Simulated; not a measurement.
Functionals compared on F on the (111) surface of silicon (2x2 Si adatom at T4; a constructed slab, bottom: 4 H on 4 bottom sites), one in a cell of 52 Å², started at the site 'bridge Si-Si (span 4.5 Å)', in the program (plane waves, PAW). The structure was relaxed with PBE; the other rows are single points on it, each with its references at the same level. Cutoff 420 eV (500 eV for r2SCAN).

Set-up: 38 atoms, 12.9 Å thick at the start with caps and adatoms under the adsorbate (thin: gaps and levels are the slab's own); mesh 3x3x1; 0.01 eV smearing; dipole correction on; 20 atoms held, the rest relaxed; symmetry of the start imposed; spin-polarised, ending with about 1.0 μB a cell; orders that need a larger cell were not tried, no spin-orbit, no U, no dispersion correction. At the end it is bonded to Si. In PBE this state lies 0.09 eV over the lowest of the starts that converged ('top Si #2'). These notes are the PBE run's. r2SCAN: The program's check for a lower electronic state was not made. Adsorption energies are against ½ F2(g). A negative adsorption energy means that the adsorbate is more stable on the surface than in its reference.

| functional | adsorption energy (eV) | gap of the slab on its k-mesh (eV) | highest filled level below the top vacuum level (eV) | magnetic moment of the cell (μB) | rough cost of the single point |
|---|---|---|---|---|---|
| PBE | -4.34 | 0.37 | 5.32 | 1.00 | – |
| RPBE | -4.24 | 0.43 | 5.24 | 1.00 | roughly 6 core-minutes |
| r2SCAN | ? | ? | ? | 1.00 | about 12 core-minutes (a rough figure) |

### Question
Some entries are withheld; supply them.

### Answer

- r2SCAN, adsorption energy (eV): -4.71
- r2SCAN, gap of the slab on its k-mesh (eV): 0.65
- r2SCAN, highest filled level below the top vacuum level (eV): 5.45

The program is an electronic-structure code.
